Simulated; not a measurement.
**rock-salt TiC (1 1 0) on tetragonal HfO2 (1 0 0), 1 La on Ti sites at each interface (film strained to the substrate, faces as cut)**

A periodic stack without vacuum, rock-salt TiC (1 1 0) on tetragonal HfO2 (1 0 0), 1 La on Ti sites at each interface (film strained to the substrate, faces as cut): substrate slab Hf16O32, film C18Ti16La2, surface cells [[0, -1], [2, 0]] and [[1, -1], [1, 2]], film strained by -3.9 and -0.8 %, faces HfO/HfO and CTi/CTi as cut (like faces can put a slab off its formula).

The start was prepared with a machine-learned potential, and the result is one local minimum, with the in-plane cell held and forces under 0.04 eV/Å; the film can end far from its bulk form.

Computed with PBE (plane waves to 420 eV, PAW). Scalar-relativistic, without spin–orbit coupling; the runs are not spin-polarised; PBE gaps are too small against experiment. Its k-point mesh 5×4×1, Fermi–Dirac width 0.05 eV.

- interface area = 38.0 Å²
- period = 25.78 Å
- gaps between the outermost planes at the two interfaces = 0.63 and 1.54 Å
- Hf–La contacts across the interfaces within 1.22 times the sum of covalent radii = 10, mean 3.79 Å
- Hf–Ti contacts across the interfaces within 1.22 times the sum of covalent radii = 6, mean 3.46 Å
- La–O contacts across the interfaces within 1.22 times the sum of covalent radii = 5, mean 2.65 Å
- C–Hf contacts across the interfaces within 1.22 times the sum of covalent radii = 4, mean 2.46 Å

```xyz
84
Lattice="5.2639 -0.0001 0.0561 0.0006 7.2092 0.0302 -0.1675 1.0053 25.7798" Properties=species:S:1:pos:R:3 pbc="T T T"
Hf     3.1569     1.1373     1.3433
Hf     2.6994     5.0328     1.2875
Hf     0.4454     6.8471     2.8618
Hf     0.0622     3.1529     3.1617
O      4.1996     6.5540     1.3927
O      3.7553     3.3004     1.6944
O      1.6274     7.0482     1.0182
O      0.9752     4.0800     1.6140
O      4.2976     1.2315     3.1671
O      4.7847     5.1806     3.7683
O      1.6538     1.5989     2.8518
O      2.1894     5.7896     3.2944
Hf     2.6466     1.4634     4.7821
Hf     3.0407     4.9960     4.9627
Hf     0.0368     6.8044     6.6851
Hf     0.3842     3.2989     6.5858
O      3.5299     7.0032     5.5799
O      4.0689     3.0700     4.9960
O      0.8875     7.5269     4.9831
O      1.4619     3.3833     4.7208
O      4.7620     1.5977     7.3437
O      4.2495     4.9019     6.8232
O      2.1309     2.0770     6.7890
O      1.6128     5.1929     6.5305
Hf     2.9809     1.3743     8.5237
Hf     2.6472     5.1226     8.4138
Hf     0.3349     6.9196    10.1734
Hf    -0.0068     3.1568    10.2583
O      4.0448     6.7094     8.6248
O      3.5027     3.3993     9.1205
O      1.4045     6.9973     8.3152
O      0.8932     3.8917     8.5844
O      4.1978     1.3028    10.3896
O      4.7148     5.1831    10.9511
O      1.5609     1.5658    10.1119
O      2.1076     5.7668    10.4101
Hf     2.5862     1.5285    12.0517
Hf     2.9591     4.9743    12.1161
Hf    -0.0641     6.6524    13.8178
Hf     0.4035     3.3795    13.6698
O      3.4779     7.0293    12.7644
O      4.1222     3.0199    12.2604
O      0.8300     7.5309    12.2315
O      1.4640     3.4663    11.7597
O      5.2607     0.7818    15.2955
O      4.1020     4.8982    13.9295
O      2.0637     2.3018    13.9170
O      1.4457     5.1712    13.6842
C      0.1238     3.7472    16.0497
C      5.3797     5.0953    16.2940
C      2.6933     7.9826    16.8730
C      3.5496     3.1717    18.2402
C      1.8153     5.5964    18.2665
C      0.0337     8.0023    18.2467
C      2.6542     7.9915    19.8645
C      0.9032     3.1871    19.8043
C      4.4189     5.5563    19.8450
C      0.0119     7.9803    21.3575
C      3.5273     3.1776    21.4557
C      1.7777     5.5292    21.4155
C      4.3788     5.5858    22.9587
C      2.5965     7.9697    22.9018
C      0.8796     3.1530    23.0388
C      2.2835     5.4842    24.8846
C      0.0476     7.8142    24.3523
C      3.4370     2.6080    24.9387
Ti     1.8706     1.9631    18.3662
Ti     0.0393     4.3749    18.3305
Ti     3.4827     6.8051    18.4131
La     2.7260     4.4229    15.9184
Ti     0.9688     6.9063    16.8601
Ti     4.4033     1.8593    16.7984
Ti     3.5061     6.7656    21.3847
Ti     1.7653     1.9989    21.3672
Ti     0.0018     4.3711    21.4228
Ti     4.4315     2.0021    19.8891
Ti     2.6570     4.3737    19.8017
Ti     0.8768     6.7645    19.8629
La    -0.0705     4.4830    25.2315
Ti     3.5685     6.8936    24.2871
Ti     1.6430     1.8007    24.3484
Ti     0.8433     6.7661    22.8315
Ti     4.3843     1.9919    22.9510
Ti     2.6150     4.3861    23.0015
```
